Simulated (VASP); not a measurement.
# KZnF3: stress against strain

KZnF3 (cubic perovskite, Pm-3m, 14.077 Å³/atom and stress up to 0.09 GPa in the relaxed cell, cube axes along x, y and z) under an equal strain ε along x and y, with z held. PBE in VASP (plane waves, PAW), 600 eV, 8×8×8 Γ-centred mesh, Gaussian smearing 0.05 eV; ions are relaxed, or left where forces stay under 0.02 eV/Å, within the symmetry of each cell. Against the start cell, which lies near the measured one, the relaxed cell differs by 6.0 % in volume; the values below rest on it. Stress is positive for a compressed cell.

Here s stands for strain and y for stress xx.

| strain (%) | stress xx (GPa) |
|---|---|
| -1.50 | 2.85 |
| -1.00 | 1.88 |
| -0.50 | 0.97 |
| 0.00 | 0.09 |
| 0.50 | -0.71 |
| 1.00 | -1.48 |
| 1.50 | -2.18 |
| 3.00 | ? |

Problem. Fit y against s with a straight line, and predict the withheld value at s = 3.00.

Solution. Means: s 0, y 0.203. About the means, the sum of products is -11.745 and the sum of squares of s is 7.0000; the slope is their ratio. Least squares gives y = 0.203 - 1.6779·s. Residuals (row less fit): 0.130, -0.001, -0.072, -0.113, -0.074, -0.005, 0.134; standard error 0.108 (degrees of freedom: 5). The slope gives the elastic constants C11 + C12 = 168 ± 4 GPa (± standard error of the fit, which holds the terms cut off). At the withheld row, y = 0.203 - 1.6779 × 3.0 = -4.831 GPa. The calculation gives -4.07 GPa, 0.761 GPa above the prediction (11.0 % of the range of y in the table with the withheld value counted in). The row lies outside the fitted rows, so this is an extrapolation. From the scatter of the fitted rows alone, a prediction at this place has a standard error of 0.168 GPa, so the miss is 4.5 times that.

A polynomial of degree 2 through the 12 other runs of the series gives -4.00 there, so most of the miss is curvature that the fit leaves out. The primitive cell can neither tilt nor turn polar against its symmetry, as such crystals can under strain. Rows are the converged runs of the series near zero and its far end, less any whose ions stayed unrelaxed beside relaxed ones; series whose fitted rows scatter by over a few per cent of the range, as at a crossing or softening among them, aren't shown in this form. Most that stay on the fit to the last digits aren't either.
